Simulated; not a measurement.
## What biaxial strain −2.00 %, plane normal [001], relaxed out of plane does to Nb

Consider Nb in the bcc (W type) structure (space group Im-3m, No. 229; a = 3.3115 Å; relaxed with 0.1 eV smearing). Axes: x, y, z lie along the cube axes.

Perturbation: biaxial strain −2.00 %, plane normal [001], relaxed out of plane (Cartesian); in-plane vectors clamped, the third vector and the atoms free.

Calculations: DFT with PBE, PAW potentials and a 420 eV plane-wave cutoff, no SOC. Settings: 28×28×28 k-points, 0.1 eV Fermi–Dirac smearing.

```tsv
quantity	base	changed	shift
volume per atom	18.16 Å³	17.82 Å³	-0.34 Å³
shortest interatomic distance	2.868 Å	2.851 Å	-0.017 Å
energy relative to the base (free energy F)	0 meV/atom	+11 meV/atom	+11 meV/atom
band gap	zero	zero	–
out-of-plane strain	–	+2.17 %	–
ratio −ε⊥/ε∥	–	1.08	–
```

No phonon test of stability was made. All final runs are without spin polarisation.
